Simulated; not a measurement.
A structure of rock-salt TiN (1 1 0) on polar orthorhombic HfO2 (1 1 0) (film strained to the substrate, started from cuts of the bulks and a machine-learned relaxation; slabs Hf12O26 and N18Ti18, which can lie off the formulas) off equilibrium:

```
CELL_PARAMETERS angstrom
      7.32924     0.00004    -0.07357
      0.00025     5.10116     0.02386
     -0.22860     0.10418    22.51028
ATOMIC_POSITIONS crystal
  Hf 0.84727 0.34247 0.06008
  Hf 0.58355 0.71396 0.16570
  Hf 0.08046 0.79547 0.16476
  Hf 0.32348 0.25536 0.08859
  O  0.37425 0.97754 0.15361
  O  0.82109 0.71318 0.02731
  O  0.58081 0.45546 0.09823
  O  0.47119 0.06825 0.02832
  O  0.89980 0.49486 0.14911
  O  0.79842 0.96642 0.17527
  O  0.06246 0.05949 0.09823
  O  0.14057 0.44195 0.03138
  Hf 0.35172 0.25048 0.24704
  Hf 0.03728 0.79905 0.33161
  Hf 0.55057 0.78902 0.33735
  Hf 0.85881 0.26338 0.23362
  O  0.84217 0.06449 0.31189
  O  0.29337 0.49405 0.17048
  O  0.03248 0.56711 0.25914
  O  0.11122 0.05637 0.23350
  O  0.36770 0.48469 0.32214
  O  0.28428 0.00464 0.33844
  O  0.52272 0.94259 0.25552
  O  0.60984 0.44815 0.23270
  Hf 0.79067 0.33184 0.42379
  Hf 0.56658 0.82662 0.49588
  Hf 0.03243 0.86228 0.48711
  Hf 0.30378 0.27914 0.40644
  O  0.32108 0.02422 0.47695
  O  0.79057 0.59332 0.35319
  O  0.51018 0.55619 0.42965
  O  0.58294 0.07275 0.40127
  O  0.82107 0.59857 0.48811
  O  0.78746 0.08290 0.50120
  O  0.02308 0.11005 0.41353
  O  0.11593 0.59857 0.41459
  O  0.47302 0.62724 0.56416
  O  0.11219 0.92215 0.56936
  N  0.46286 0.10672 0.63416
  N  0.79379 0.76948 0.63434
  N  0.12674 0.43218 0.63500
  N  0.13116 0.93107 0.69607
  N  0.46609 0.60165 0.69585
  N  0.79726 0.26764 0.69430
  N  0.13553 0.42923 0.76440
  N  0.47011 0.09669 0.76462
  N  0.80225 0.76331 0.76507
  N  0.80657 0.26002 0.83161
  N  0.13963 0.92653 0.82985
  N  0.47466 0.59179 0.83043
  N  0.81055 0.75642 0.90058
  N  0.14281 0.42630 0.89748
  N  0.48119 0.08439 0.89937
  N  0.48026 0.58219 0.95997
  N  0.81698 0.24731 0.96822
  N  0.14927 0.92702 0.95865
  Ti 0.29823 0.26780 0.69369
  Ti 0.63232 0.94192 0.69367
  Ti 0.96359 0.59105 0.69342
  Ti 0.29446 0.77090 0.62907
  Ti 0.61564 0.45600 0.63334
  Ti 0.97190 0.08410 0.63411
  Ti 0.97503 0.59288 0.83225
  Ti 0.30643 0.25959 0.83230
  Ti 0.63990 0.92480 0.83357
  Ti 0.96797 0.09713 0.76341
  Ti 0.30311 0.76335 0.76095
  Ti 0.63746 0.42799 0.76354
  Ti 0.63730 0.89571 0.96936
  Ti 0.99664 0.61384 0.96326
  Ti 0.31362 0.25010 0.95858
  Ti 0.64580 0.41650 0.90121
  Ti 0.97268 0.09484 0.90068
  Ti 0.31346 0.75690 0.89826
```

Method: PBE (plane waves to 420 eV, PAW). Scalar-relativistic, without spin–orbit coupling; the runs are not spin-polarised. Its k-point mesh 4×5×1, Fermi–Dirac width 0.05 eV.

Q: What forces act on the atoms (eV/Å, in the order given), and what is the pressure?

A: 
| atom | Fx | Fy | Fz |
|---|---|---|---|
| Hf1 | -0.406 | -0.462 | 1.193 |
| Hf2 | 0.047 | 0.144 | 0.395 |
| Hf3 | 0.042 | 0.100 | 0.183 |
| Hf4 | 0.144 | -0.102 | 0.559 |
| O5 | -0.049 | 0.084 | -0.266 |
| O6 | 0.015 | 0.234 | -0.160 |
| O7 | -0.026 | -0.133 | -0.180 |
| O8 | 0.048 | 0.005 | -0.360 |
| O9 | 0.052 | -0.115 | -0.075 |
| O10 | 0.040 | -0.061 | -0.180 |
| O11 | -0.056 | 0.005 | -0.126 |
| O12 | 0.017 | 0.041 | -0.182 |
| Hf13 | 0.154 | 0.111 | 0.224 |
| Hf14 | -0.083 | 0.044 | -0.119 |
| Hf15 | 0.161 | 0.079 | -0.251 |
| Hf16 | -0.141 | 0.170 | 0.215 |
| O17 | -0.106 | -0.015 | -0.086 |
| O18 | 0.014 | 0.004 | -0.146 |
| O19 | 0.068 | -0.075 | -0.032 |
| O20 | -0.089 | -0.131 | -0.107 |
| O21 | 0.000 | -0.059 | -0.036 |
| O22 | -0.063 | 0.032 | 0.041 |
| O23 | -0.078 | -0.061 | -0.008 |
| O24 | 0.081 | -0.058 | -0.114 |
| Hf25 | -0.084 | 0.126 | -0.369 |
| Hf26 | -0.145 | -0.023 | -0.439 |
| Hf27 | 0.089 | 0.028 | -0.494 |
| Hf28 | -0.009 | 0.067 | -0.223 |
| O29 | 0.031 | -0.144 | 0.184 |
| O30 | 0.010 | -0.151 | 0.118 |
| O31 | 0.031 | 0.101 | 0.222 |
| O32 | 0.059 | 0.028 | 0.161 |
| O33 | 0.043 | 0.095 | 0.170 |
| O34 | 0.081 | -0.030 | 0.227 |
| O35 | -0.024 | -0.139 | 0.137 |
| O36 | -0.033 | 0.061 | 0.213 |
| O37 | -0.045 | -0.080 | 0.325 |
| O38 | 0.042 | -0.011 | 0.288 |
| N39 | 0.004 | 0.011 | 0.046 |
| N40 | 0.006 | -0.015 | 0.075 |
| N41 | 0.006 | -0.040 | 0.068 |
| N42 | 0.018 | -0.004 | -0.011 |
| N43 | 0.013 | -0.014 | -0.011 |
| N44 | 0.018 | -0.002 | 0.003 |
| N45 | 0.007 | -0.010 | -0.016 |
| N46 | 0.001 | -0.006 | -0.016 |
| N47 | 0.015 | -0.013 | -0.017 |
| N48 | -0.015 | -0.003 | 0.007 |
| N49 | 0.007 | 0.029 | 0.016 |
| N50 | -0.019 | 0.002 | -0.019 |
| N51 | 0.014 | 0.022 | -0.047 |
| N52 | -0.050 | 0.050 | 0.028 |
| N53 | -0.009 | 0.011 | 0.001 |
| N54 | 0.016 | -0.001 | -0.032 |
| N55 | -0.012 | -0.011 | -0.297 |
| N56 | -0.060 | -0.015 | -0.004 |
| Ti57 | 0.006 | -0.012 | -0.023 |
| Ti58 | -0.027 | -0.027 | 0.008 |
| Ti59 | -0.004 | 0.018 | -0.002 |
| Ti60 | 0.005 | 0.012 | -0.210 |
| Ti61 | -0.071 | 0.032 | -0.169 |
| Ti62 | 0.051 | -0.062 | -0.150 |
| Ti63 | 0.011 | 0.006 | -0.022 |
| Ti64 | 0.022 | 0.008 | -0.061 |
| Ti65 | -0.009 | 0.004 | -0.031 |
| Ti66 | -0.012 | 0.019 | 0.057 |
| Ti67 | 0.002 | -0.010 | 0.078 |
| Ti68 | -0.011 | 0.006 | 0.049 |
| Ti69 | -0.145 | 0.070 | 0.095 |
| Ti70 | 0.216 | 0.247 | -0.409 |
| Ti71 | 0.082 | -0.042 | 0.156 |
| Ti72 | 0.011 | 0.055 | -0.008 |
| Ti73 | 0.078 | -0.033 | -0.017 |
| Ti74 | 0.004 | 0.003 | -0.018 |

Pressure: 1.08 GPa.
